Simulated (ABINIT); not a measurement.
ABINIT run on TiS2 (P-3m1, 3 atoms in the cell): self-consistent single point.

Method: PBE, norm-conserving pseudopotentials (PseudoDojo nc-sr-05 PBE standard) (plane waves; ABINIT).

The change in words: lattice scaled by 0.98. Reference geometry:
```
TiS2
1.0
    1.66988    -2.89231     0.00000
    1.66988     2.89231     0.00000
    0.00000     0.00000     5.58258
Ti S
1 2
Direct
  0.00000   0.00000   0.00000
  0.33333   0.66667   0.25000
  0.66667   0.33333   0.75000
```

Reference input (self-consistent single point, DFT, PBE, plane waves, norm-conserving pseudopotentials (PseudoDojo nc-sr-05 PBE standard)): pseudos = [Ti.upf, S.upf]; ecut = 1143 eV; occopt = 3; tsmear = 0.00367493 Ha; ngkpt = 11 11 6; nshiftk = 1; shiftk = 0 0 0; potentials = PseudoDojo nc-sr-05 PBE standard; nband = 17; kptopt = 1; nstep = 80; tolvrs = 1e-12. This run's input differs from it in these lines:

```diff
@@ -3,3 +3,3 @@
 pseudos "Ti.upf, S.upf"
-acell 3.3397541118 3.3397541118 5.5825800000 Angstrom
+acell 3.2729587081 3.2729587081 5.4709280000 Angstrom
 rprim
```

Output, abridged:

```
--- !BeginCycle
solver: {iscf: 7, nstep: 80, nline: 4, wfoptalg: 0, }
tolerances: {tolvrs: 1.00E-12, }
...

     iter   Etot(hartree)      deltaE(h)  residm     vres2
 ETOT  1  -81.302727132024    -8.130E+01 1.091E-01 5.563E+02
 ETOT  2  -78.906106357494     2.397E+00 1.747E-01 2.470E+04
 ETOT  3  -81.487110571314    -2.581E+00 2.222E-02 3.262E+01
 ETOT  4  -81.492714859246    -5.604E-03 1.431E-02 2.572E+01
 ETOT  5  -81.493857867193    -1.143E-03 6.075E-03 3.107E+00
   [... 5 lines left out ...]
 ETOT 11  -81.494119134234    -3.567E-12 2.438E-04 2.300E-10
 ETOT 12  -81.494119134240    -5.627E-12 4.214E-04 7.535E-12
 ETOT 13  -81.494119134239     1.023E-12 9.513E-05 1.546E-12
 ETOT 14  -81.494119134240    -7.532E-13 1.130E-04 4.365E-15
 At SCF step   14       vres2   =  4.37E-15 < tolvrs=  1.00E-12 =>converged.

 Cartesian components of stress tensor (hartree/bohr^3)
  sigma(1 1)= -5.27261405E-04  sigma(3 2)=  0.00000000E+00
  sigma(2 2)= -5.27261405E-04  sigma(3 1)=  0.00000000E+00
  sigma(3 3)= -5.48942226E-04  sigma(2 1)=  0.00000000E+00

 ----iterations are completed or convergence reached----

 reduced coordinates (array xred) for    3 atoms
       0.000000000000      0.000000000000      0.000000000000
       0.333333333333      0.666666666667      0.250000000000
       0.666666666667      0.333333333333      0.750000000000
 cartesian forces (eV/Angstrom) at end:
    1     -0.00000000000000    -0.00000000000000    -0.00000000000000
    2     -0.00000000000000    -0.00000000000000     1.44180887142730
   [... lines left out ...]
 Fermi (or HOMO) energy (hartree) =   0.25479   Average Vxc (hartree)=  -0.39693
   [... lines left out ...]
total_energy        : -8.14941191342396E+01
total_energy_eV     : -2.21756775809436E+03
band_energy         : -8.75023043114808E+00
...

-Cartesian components of stress tensor (GPa)         [Pressure=  1.5725E+01 GPa]
- sigma(1 1)= -1.55125635E+01  sigma(3 2)=  0.00000000E+00
- sigma(2 2)= -1.55125635E+01  sigma(3 1)=  0.00000000E+00
- sigma(3 3)= -1.61504352E+01  sigma(2 1)=  0.00000000E+00

 Calculation completed.
```

The run converged in 14 iterations. Against the reference run the free energy rises by 74.7 meV/atom, the pressure goes from 7.31 to 15.73 GPa and the largest force goes from 0.604 to 1.442 eV/Å.

The starting cell has typed, rounded lattice constants, without a prior relaxation at this level. Its lattice was rescaled by a random factor within 2.5 % of one. For this run, on top of that: lattice scaled by 0.98. Spin polarisation is off, so a magnetic state, if there is one, cannot be reached. With a pressure of about 16 GPa the cell is away from its equilibrium volume at this level. Forces in this geometry exceed 1 eV/Å.

Cost on one core of a shared machine: roughly 8 min.
